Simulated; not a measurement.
Consider GaN in the wurtzite structure (space group P6_3mc, No. 186; a = 3.218 Å, c = 5.243 Å). Axes: x lies along a and z along c of the hexagonal cell.

(Cell as relaxed with PBE.)

Levels (PAW): PBE (420 eV, no SOC); r2SCAN (500 eV, no spin-orbit coupling).

Each level relaxes its own structure.

| base | PBE | r2SCAN |
|---|---|---|
| volume per atom | 11.76 Å³ | 11.37 Å³ |
| lattice parameter a | 3.218 Å | 3.183 Å |
| band gap | 1.71 eV | 2.35 eV |

Modification: uniaxial strain ε_xx = −5.74 %, all other strain components held at zero; the atoms relax in the strained cell.

```tsv
quantity	PBE	r2SCAN
valence-band top at Γ (three highest levels, from the VBM)	0.00, -0.40, -0.45 eV	…
energy relative to the base (free energy F)	+43 meV/atom	…
band gap	1.73 eV	…
electron mass	0.16 mₑ along z, 0.19 mₑ across (at Γ)	…
```

Problem. What does r2SCAN give?

Solution. 
- valence-band top at Γ (three highest levels, from the VBM), r2SCAN: 0.00, -0.41, -0.46 eV
- energy relative to the base (free energy F), r2SCAN: +46 meV/atom
- band gap, r2SCAN: 2.37 eV
- electron mass, r2SCAN: 0.18 mₑ along z, 0.22 mₑ across (at Γ)

PBE's energy relative to the base lies 3.5 meV/atom below r2SCAN's; PBE's band gap lies 0.64 eV below r2SCAN's. Neither level is exact; r2SCAN is the comparison here, not a measurement.

Masses are band curvatures over ±0.01 Å⁻¹ around the edge. Semilocal Kohn–Sham gaps tend to fall short of experiment. Whether these cells are dynamically stable was not tested.
